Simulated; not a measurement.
Y on the 1x1 (100) surface of rock-salt TaC (cut with top plane C + Ta), one in a 3x3 cell, started at the site 'top Ta'

Host crystal: rock-salt TaC, a metal or without a clear band gap (PBE).

The numbers are results of PBE (plane waves to 420 eV, PAW), not measurements.

Model: 73-atom slab, 6.8 Å thick at the start under the adsorbate (thin: gaps and levels are the slab's own), 4x4x1 mesh, Fermi-Dirac 0.1 eV, dipole correction, 36 atoms held, the rest relaxed; symmetry of the start imposed; no spin, no spin-orbit, no U, no dispersion correction. At the end it is bonded to the one Ta beneath it; the imposed symmetry keeps it on that site, which need not be a minimum. In PBE it is, or lies within 0.03 eV of, the lowest of the starts that converged.

```json
{
 "adsorption energy against an atom of hcp Y": "60.2 kcal/mol",
 "work_function_of_the_top_face": "3.25 eV",
 "change_of_the_work_function": "-0.28 eV",
 "change_of_the_step_from_the_bottom_to_the_top_vacuum_level_against_the_clean_slab": "-0.30 eV",
 "energy_released_by_relaxation": "0.76 eV",
 "height of the binding atom over the mean of the host atoms within 0.3 Å of the top one": "2.615 Å",
 "nearest_host_atoms_of_the_binding_atom": "Ta at 2.78 Å, C at 3.35 Å, C at 3.35 Å",
 "largest_move_of_a_host_atom": "0.07 Å",
 "cost": "around 2.1 core-hours (rough)"
}
```

A negative adsorption energy means that the adsorbate is more stable on the surface than in its reference.
